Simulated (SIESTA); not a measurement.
Band structure of P₂Pd (P1, 6 atoms in the cell).

```
P2Pd
1.0
    3.44501    -2.92873     0.00000
    3.44501     2.92873     0.00000
   -3.09077     0.00000     5.00352
P Pd
4 2
Direct
  0.07432   0.30977   0.35452
  0.93289   0.69418   0.66449
  0.67808   0.96190   0.17442
  0.29309   0.04590   0.83828
  0.50733   0.98854   0.48302
  0.01429   0.49971   0.98527
```

Computed with GGA PBEsol, numerical atomic orbitals TZP, PseudoDojo PBEsol standard norm-conserving potentials (rewritten from UPF to PSML) (SIESTA).

Settings: XC.functional = GGA; XC.authors = PBEsol; potentials = PseudoDojo PBEsol standard; PAO.BasisSize = TZP; PAO.EnergyShift = 0.005 Ry; MeshCutoff = 400 Ry; kgrid.MonkhorstPack = 4 4 4; OccupationFunction = FD; ElectronicTemperature = 116.05 K; MaxSCFIterations = 150; SCF.Mixer.Method = Pulay; SCF.Mixer.Weight = 0.1; SCF.Mixer.History = 8; SCF.DM.Tolerance = 1.0E-04.

The starting cell comes from a database of computed structures (which also holds hypothetical and non-ambient phases and stackings), without a prior relaxation at this level. Its atoms were displaced at random from the sites of space group no. 15. Values carry the incompleteness of an atom-centred basis.

Problem. Predict the gap along the standard path and the places of the band edges.

Solution. The gap along the path is 0.34 eV, from a point between N and Γ to X; the smallest direct gap on it is 0.45 eV. Another conduction valley lies within 0.1 eV, so the order of the valleys is not sure.

Levels in eV from the top of the valence band on the path, bands 25 to 29:
```csv
point,25,26,27,28,29
X,-2.10,-0.79,-0.56,-0.24,0.34
Γ,-2.66,-2.43,-1.70,-0.27,1.01
Y,-2.18,-1.74,-1.41,-0.99,1.42
L,-2.14,-2.03,-1.66,-1.29,1.96
Z,-1.96,-0.70,-0.49,-0.03,0.43
N,-2.60,-2.44,-1.90,-0.53,1.83
M,-2.34,-2.24,-1.13,-0.91,1.25
R,-2.12,-1.80,-1.66,-0.91,1.32
```

Higher empty bands are left out: an atom-centred basis made for the valence describes them poorly.
